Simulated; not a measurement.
Fluorite NiSi2

Calculation: PBE (plane waves, PAW).

Settings: plane-wave cutoff 500 eV, 18×18×1 k mesh (along the axes of the cell as run), Fermi–Dirac smearing 0.05 eV, scalar-relativistic PAW data made under PBE.

Cell: relaxed at this level.

| Item | Value |
|---|---|
| surface energy of the (111) face | 1.03 J/m² |
| work function of the (111) face | 4.56 eV |

The slab of 18 atoms is relaxed and unreconstructed.

The computed numbers hold no vibrational or temperature effects.
